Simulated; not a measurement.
# A short convergence ladder for ZrO2 (I4mm, 3 atoms in the cell)

```
CELL_PARAMETERS angstrom
      0.00000     2.55773     2.55773
      2.55773     0.00000     2.55773
      2.55773     2.55773     0.00000
ATOMIC_POSITIONS crystal
  Zr 0.00977 0.00977 0.99023
  O  0.25000 0.25000 0.25000
  O  0.75000 0.75000 0.75000
```

Base method: PBE, PAW files (plane waves).

Base settings: basis.ecutwfc = 420 eV; kpoints.mp_grid.grid = 8 8 8; hamiltonian.xc = pbe; hamiltonian.pseudopotentials = {kind: paw} (the program's default PAW files); scf.occupations.method = fermi_dirac; scf.occupations.width = 0.01 eV.

**The width of Fermi-Dirac smearing**

The mesh stays at the base's, so the ladder's end is converged at best in this setting alone.

Only quantities that move along the ladder and can be compared are tabulated.

| scf.occupations.width | free energy less the last step's (meV/atom) | pressure (GPa) | largest difference of a force vector from the last step's (eV/Å) |
|---|---|---|---|
| 1 eV | -216.88 | 7.89 | 0.106 |
| 0.5 eV | -9.32 | 0.91 | 0.008 |
| 0.2 eV | 0.00 | 0.31 | 0.000 |
| 0.1 eV | 0.00 | 0.31 | 0.000 |
| 0.02 eV | 0.00 | 0.31 | 0.000 |

Widest scf.occupations.width that holds the pressure within 0.5 GPa of the last step, with all finer ones: 0.2 eV; the step before is off by 0.60 GPa.

Widest scf.occupations.width that holds the forces within 0.01 eV/Å of the last step, with all finer ones: 0.5 eV; the step before is off by 0.11 eV/Å.

Widest scf.occupations.width that holds the free energy within 0.5 meV/atom of the last step, with all finer ones: 0.2 eV; the step before is off by 9.3 meV/atom.

On the base run: the starting cell has typed, rounded lattice constants, without a prior relaxation at this level. Its lattice was rescaled by up to half a per cent. One atom was moved a little off its site on purpose. The program's pressure includes its estimate of the finite-basis (Pulay) stress.

Keys are those of the program.
